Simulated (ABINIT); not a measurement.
**σxx against uniaxial strain in rock-salt YN (space group 225): C11 (ABINIT, PBE)**

```xyz
2
Lattice="0.0000 2.4528 2.4528 2.4160 0.0000 2.4528 2.4160 2.4528 0.0000" Properties=species:S:1:pos:R:3 pbc="T T T"
Y      0.0000     0.0000     0.0000
N      2.4160     2.4528     2.4528
```

Level of theory: PBE, norm-conserving pseudopotentials (PseudoDojo nc-sr-05 PBE standard) (plane waves; ABINIT 10.0.3). Settings: pseudos = [Y.upf, N.upf]; ecut = 55 Ha; occopt = 3; tsmear = 0.00036749 Ha; ngkpt = 14 14 14; nshiftk = 1; shiftk = 0 0 0; potentials = PseudoDojo nc-sr-05 PBE standard; nband = 13; kptopt = 1; nstep = 80; tolvrs = 1e-11. The cell above is the first row's. The rows stretch one cube axis (x) by the strain ε and hold the other two. Stress is positive in tension. In all rows fractional positions and the k mesh are held.

| ε (%) | σxx (GPa) |
|---|---|
| -1.5 | -5.17 |
| -1.0 | -3.33 |
| -0.5 | -1.61 |
| 0.0 | 0.01 |
| 0.5 | 1.53 |
| 1.0 | 2.96 |
| 1.5 | 4.29 |
| 2.0 | ? |

The 7 complete rows are fitted with a parabola, σxx against ε. Least squares gives σxx = 0.011 + 3.1500·ε - 0.2000·ε². Residuals (row less fit): -0.006, 0.009, 0.004, -0.001, -0.006, -0.001, 0.004; standard error 0.007 (degrees of freedom: 4). The slope at ε = 0, 3.1500 GPa per cent, gives C11 ≈ 100 × 3.1500 = 315 GPa, for the static lattice.

Q: Predict the withheld σxx at ε = 2.0 from the fit, and compare with the calculation.

A: σxx = 0.011 + 3.1500 × 2.0 - 0.2000 × 2.0² = 5.511 GPa. The calculation gives 5.54 GPa, 0.029 GPa above the prediction (0.3 % of the range of σxx in the table). The row lies outside the fitted rows, so this is an extrapolation. From the scatter of the fitted rows alone, a prediction at this place has a standard error of 0.013 GPa, so the miss is 2.3 times that.

Carrying the step between the two nearest rows on in a straight line would have given 5.62, off by 0.08; series whose last step already gives the withheld value aren't shown. The reference cell has the volume at which an earlier scan in this program and functional put its minimum by a fit. The runs keep the symmetry of the cell, so they don't test it for distortions. The unstrained cell stands at a pressure of -0.01 GPa, and the constants belong to that pressure. By symmetry this strain leaves no force on the atoms; the largest in the rows is 0.000 eV/Å. Cutoffs and mesh are single choices, not tested for convergence of this quantity. Series with a scatter that would blur these digits, or in which a gap closes, are not shown. Strain series were run only where this level's volume lies within 10 % of a first guess from the measured size.
